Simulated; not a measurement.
Step 2 of the relaxation of N interstitial in BN (P6_3mc), charge −2: positions (Å) and forces (eV/Å). The numbers are results of PBE, PAW (plane waves to 420 eV), not measurements. 2×2×2 Γ-centred k-points, spin-polarised from a moment of 1 μB. The relaxation began from the geometry relaxed at the charge before, with small random moves. Other starts of this defect can end lower.

```
129
Lattice="10.2183 0.0000 0.0000 -5.1092 8.8493 0.0000 0.0000 0.0000 8.4490" Properties=species:S:1:pos:R:3:forces:R:3 pbc="T T T"
B      0.0118     1.4856     2.1046    0.4430    0.0597   -0.0780
B      1.3411     0.4701     4.2199    0.9079    1.7512   -0.8660
N      0.0142     1.4841     0.4983   -0.4176   -0.2510    0.3464
N      1.3243     0.7011     2.6035   -0.2343    0.3197    0.1513
B     -0.0439     1.5429     6.2634    0.2353   -0.0940    0.7462
B      1.2633     0.7340     8.4215    0.6048    0.2334   -0.2948
N     -0.1555     1.8888     4.8575   -0.0589   -1.6368   -0.2620
N      1.2972     0.7490     6.8464   -0.5779   -0.1310    0.0475
B     -1.2694     3.6946     2.1037   -0.3074    0.1842   -0.0772
B     -0.0313     3.0907     4.2479    0.0851    1.4195   -0.8118
N     -1.2787     3.6906     0.5253   -0.0713    0.0142   -0.0358
N     -0.0078     2.9856     2.6151    0.3896   -0.2234    0.3039
B     -1.2821     3.7147     6.3291    0.0585    0.0229    0.0886
B     -0.0005     2.9516     8.4430    0.0760    0.2497   -0.0907
N     -1.3243     3.7956     4.7459   -0.1154   -0.2040    0.0793
N     -0.0057     2.9887     6.8958   -0.0476   -0.0009   -0.1002
B     -2.5543     5.9124     2.1103    0.0512   -0.3616   -0.2510
B     -1.3056     5.1888     4.2256    0.3003    0.0374   -0.1971
N     -2.5552     5.8960     0.5273   -0.0183    0.0308    0.0088
N     -1.2805     5.1729     2.6293    0.0269    0.0320    0.1304
B     -2.5447     5.9020     6.3364    0.0350   -0.0329    0.0960
B     -1.2796     5.1646     8.4497    0.0178   -0.0535   -0.0292
N     -2.5314     5.8839     4.7569   -0.1235    0.4433   -0.0065
N     -1.2746     5.1704     6.8759   -0.1110    0.0346   -0.0685
B     -3.8542     8.0987     2.0888    0.3904   -0.0951    0.2349
B     -2.4098     7.3333     4.2399    0.1803   -0.9748   -0.8909
N     -3.8414     8.1117     0.5080    0.1986   -0.2376   -0.2238
N     -2.5352     7.3543     2.6129   -0.0299    0.5025    0.5316
B     -3.7212     8.1224     6.2889   -0.6094   -0.0373    0.9910
B     -2.5404     7.3670     8.4455   -0.2059    0.1252    0.1226
N     -3.3603     8.0863     4.8920   -0.5632    0.5551   -0.0916
N     -2.5122     7.3557     6.9031    0.1348   -0.0267   -0.0903
B      2.5723     1.4581     2.1143   -0.3925    0.0488   -0.4887
B      3.8433     0.7424     4.2354    0.0142    0.1147   -0.2373
N      2.5744     1.4820     0.5069   -0.3762   -0.2456    0.3162
N      3.8415     0.7326     2.6295    0.3457    0.1870    0.3188
B      2.5399     1.4714     6.3240    0.2296    0.1708   -0.3404
B      3.8337     0.7427     8.4345    0.1000   -0.0285   -0.0809
N      2.5548     1.4859     4.7508    0.0311    0.1797   -0.0325
N      3.8422     0.7381     6.8550   -0.0351   -0.0709   -0.0185
B      1.2737     3.6904     2.0947   -0.1387   -0.0548    0.1298
B      2.5197     2.9484     4.2098    0.4352   -0.4572    0.3581
N      1.2826     3.6869     0.5234    0.0279    0.0925   -0.0216
N      2.5431     2.9422     2.6380    0.1853    0.1122   -0.2471
B      1.2689     3.6884     6.3338    0.0097    0.0949    0.0595
B      2.5555     2.9451     8.4353    0.0500    0.0508   -0.0031
N      1.2823     3.7229     4.7477   -0.2753    0.0177    0.2051
N      2.5528     2.9559     6.8575    0.0113   -0.0394    0.0007
B     -0.0025     5.9026     2.1092   -0.0696   -0.0152   -0.0275
B      1.2653     5.1369     4.2196   -0.2281    0.0313   -0.0726
N     -0.0007     5.9009     0.5292    0.0247    0.0340   -0.0440
N      1.2675     5.1600     2.6293    0.1198   -0.0298   -0.0276
B     -0.0021     5.8966     6.3337    0.0141    0.1032    0.0475
B      1.2741     5.1601     8.4425    0.0169   -0.0406    0.1017
N     -0.0017     5.9032     4.7530   -0.0050   -0.0610   -0.0424
N      1.2669     5.1584     6.8729    0.0395   -0.0672   -0.1187
B     -1.2717     8.1175     2.1048   -0.0822   -0.2992   -0.1417
B      0.0272     7.3796     4.2222    0.0494   -0.0928   -0.0615
N     -1.2659     8.1180     0.5233   -0.1321   -0.0043    0.1012
N      0.0044     7.3769     2.6305   -0.0179    0.0140    0.0374
B     -1.2499     8.1047     6.3320    0.0849   -0.0031    0.1669
B      0.0022     7.3785     8.4449    0.0312   -0.0393    0.0949
N     -1.1695     8.1001     4.7432   -0.0444    0.1857    0.1727
N      0.0079     7.3700     6.8783   -0.0218   -0.0073   -0.2001
B      5.1194     1.4786     2.1024    0.0712   -0.1999    0.1354
B      6.4253     0.7514     4.2102   -0.5691   -0.5247    0.2281
N      5.1169     1.4792     0.5187    0.0007   -0.0689    0.0584
N      6.4078     0.7347     2.6383   -0.2496    0.1417   -0.3117
B      5.1115     1.4753     6.3213   -0.0063   -0.0113    0.0961
B      6.3916     0.7388     8.4300   -0.0653    0.0939    0.0720
N      5.1180     1.4865     4.7456    0.0582   -0.0753   -0.0991
N      6.3790     0.7338     6.8558    0.1482    0.0503   -0.0893
B      3.8283     3.6824     2.1014   -0.0846    0.0698    0.1820
B      5.1067     2.9586     4.2245   -0.0358   -0.0528   -0.0773
N      3.8330     3.6826     0.5218   -0.0250    0.0993   -0.0422
N      5.1127     2.9496     2.6333   -0.0601    0.0485    0.0122
B      3.8261     3.6888     6.3254   -0.0122   -0.1123   -0.0409
B      5.1133     2.9490     8.4408   -0.0430    0.0546   -0.0667
N      3.8302     3.6870     4.7448   -0.1586   -0.0308   -0.1113
N      5.1083     2.9511     6.8592    0.0352    0.0216   -0.0080
B      2.5405     5.9061     2.0986    0.0830   -0.3583    0.0161
B      3.8277     5.1582     4.2150    0.0252   -0.1563    0.0918
N      2.5523     5.8955     0.5225   -0.0389    0.0947    0.0194
N      3.8276     5.1602     2.6326   -0.2493   -0.1285   -0.1784
B      2.5291     5.8817     6.3325    0.0298   -0.0750    0.0214
B      3.8275     5.1621     8.4330    0.0746   -0.1482    0.0699
N      2.4952     5.8188     4.7387    0.0351   -0.1450    0.2300
N      3.8212     5.1514     6.8570    0.0477    0.2178   -0.0450
B      1.2752     8.1103     2.1047   -0.0291    0.0239   -0.0581
B      2.4145     7.2617     4.2191   -0.0680    0.6796    0.1450
N      1.2746     8.1194     0.5260   -0.0003   -0.0631   -0.0253
N      2.5134     7.3541     2.6271    0.5264    0.3342   -0.1262
B      1.2727     8.1010     6.3352   -0.0887    0.0633   -0.0558
B      2.5448     7.3777     8.4385   -0.0675   -0.1646    0.0491
N      1.2402     8.0992     4.7564    0.2469    0.0951   -0.1837
N      2.5170     7.3478     6.8914   -0.0562   -0.1245    0.0088
B      7.6841     1.4734     2.0998   -0.3609    0.6058   -0.1868
B      9.1678     0.8978     4.1756   -0.6939    0.7423    0.2926
N      7.6630     1.4777     0.5039    0.0776   -0.0507    0.1420
N      8.9462     0.7965     2.5999    0.3722   -0.7543    0.1123
B      7.6692     1.4682     6.3014   -0.0333   -0.0265    0.1034
B      8.9375     0.7247     8.4073    0.0920    0.5020   -0.3584
N      7.6404     1.4856     4.7404    0.7776    0.0114    0.1640
N      8.9217     0.7278     6.8210    0.1450   -0.0413    0.2032
B      6.3984     3.6853     2.1098   -0.2481    0.4750   -0.1044
B      7.6528     2.9660     4.2385    0.0571    0.1799   -0.4706
N      6.3891     3.6857     0.5164   -0.0257    0.0257    0.1576
N      7.6585     2.9710     2.6284    0.2260   -0.4530    0.2616
B      6.3876     3.6933     6.3284   -0.0452   -0.0018   -0.0493
B      7.6663     2.9506     8.4333    0.0260    0.0087   -0.0286
N      6.3725     3.7051     4.7459    0.0344   -0.0051    0.0838
N      7.6649     2.9612     6.8556   -0.0582   -0.1504   -0.1085
B      5.0868     5.9048     2.0751    0.2828   -0.0767    0.3381
B      6.3701     5.2045     4.2244    0.3239   -0.2877   -0.3209
N      5.1031     5.8862     0.5138   -0.0841    0.2561   -0.5075
N      6.3861     5.1804     2.6272   -0.2464   -0.2075    0.1442
B      5.1115     5.9064     6.3266   -0.0320    0.0889   -0.2384
B      6.3836     5.1619     8.4420    0.0338    0.0006   -0.0955
N      5.1139     5.8973     4.7455   -0.2260    0.5986    0.3013
N      6.3912     5.1608     6.8600   -0.0678    0.0808    0.0565
B      3.8406     8.1179     2.1027   -0.6635    0.2335   -0.2805
B      4.8262     7.4523     4.2188    0.2950   -1.2548   -1.0481
N      3.8233     8.1230     0.4821   -0.1178   -0.2344    0.7730
N      5.0661     7.3536     2.5684   -0.1682   -0.1687    0.7217
B      3.7821     8.0314     6.2823    0.1869    0.6263    0.7766
B      5.0979     7.3900     8.3955    0.2416   -0.4150    0.3210
N      3.5555     7.7662     4.8582   -0.9039    0.2143   -0.7589
N      5.0997     7.3631     6.8491    0.4240   -0.0039   -0.4838
N      0.0162    -0.0485     4.4777    0.2587   -1.7019    0.8534
```

The cell's energy here lies 0.94 eV above the relaxed end, reached after 15 steps.
